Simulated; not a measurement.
**Effect of biaxial strain −2.50 %, plane normal [001], relaxed out of plane on GaP**

Take GaP in the zinc blende structure (space group F-43m, No. 216; a = 5.439 Å) as the base. Axes: x, y, z lie along the cube axes.

One thing is altered: compressive biaxial strain of 2.50 % in the plane normal to [001], as in epitaxy on a mismatched substrate; the out-of-plane cell vector and the atoms relax.

Computed with PBEsol (plane waves to 420 eV, PAW, spin-orbit coupling left out). Settings: 11×11×11 k-points, 0.05 eV Fermi–Dirac smearing.

```json
[
 {"quantity": "volume per atom", "base": "20.11 Å³", "changed": "19.53 Å³", "shift": "-0.573 Å³"},
 {"quantity": "space group", "base": "F-43m (No. 216)", "changed": "I-4m2 (No. 119)", "shift": "–"},
 {"quantity": "shortest interatomic distance", "base": "2.355 Å", "changed": "2.334 Å", "shift": "-0.021 Å"},
 {"quantity": "energy relative to the base (free energy F)", "base": "0 meV/atom", "changed": "+12 meV/atom", "shift": "+12 meV/atom"},
 {"quantity": "pressure (mean of the normal stresses, compression positive)", "base": "0.00 GPa", "changed": "2.56 GPa", "shift": "+2.566 GPa"},
 {"quantity": "band gap", "base": "1.45 eV", "changed": "1.17 eV", "shift": "-0.28 eV"},
 {"quantity": "gap character", "base": "–", "changed": "indirect, Γ → Γ–X (87 % along)", "shift": "–"},
 {"quantity": "smallest direct gap", "base": "1.80 eV", "changed": "1.92 eV", "shift": "+0.12 eV"},
 {"quantity": "electron mass", "base": "1.2 mₑ along k, 0.23 mₑ across (off the special points)", "changed": "1.1 mₑ along k, 0.23 mₑ across (off the special points)", "shift": "–"},
 {"quantity": "valence-band top at Γ (three highest levels, from the VBM)", "base": "0.00, 0.00, 0.00 eV", "changed": "0.00, 0.00, -0.30 eV", "shift": "–"},
 {"quantity": "valley order (the lowest conduction-band minima on the path, energy above the VBM, named in the base's zone)", "base": "a point along ⟨100⟩, about 1.0 Å⁻¹ from Γ 1.45 eV; L along ⟨111⟩ 1.60 eV; Γ 1.80 eV", "changed": "a point along [010], about 1.0 Å⁻¹ from Γ 1.17 eV; L along [111] 1.54 eV; a point along [001], about 1.1 Å⁻¹ from Γ 1.57 eV; Γ 1.92 eV", "shift": "–"},
 {"quantity": "out-of-plane strain", "base": "–", "changed": "+2.20 %", "shift": "–"},
 {"quantity": "ratio −ε⊥/ε∥", "base": "–", "changed": "0.88", "shift": "–"},
 {"quantity": "mean in-plane stress (compression positive)", "base": "–", "changed": "+3.8 GPa", "shift": "–"}
]
```

Final structure (turned so that z lies along the plane normal):

```xyz
2
Lattice="3.7495 0.0000 0.0000 0.0000 3.7495 0.0000 1.8747 -1.8747 2.7790" Properties=species:S:1:pos:R:3 pbc="T T T"
Ga     0.0000     0.0000     0.0000
P      3.7495     1.8747     1.3895
```

Effective masses come from finite differences of ±0.01 Å⁻¹. Along k means along the line from Γ to the band edge. No phonon test of stability was made. Labels are those of the standard path for the cell's own space group.

The program is an electronic-structure code.
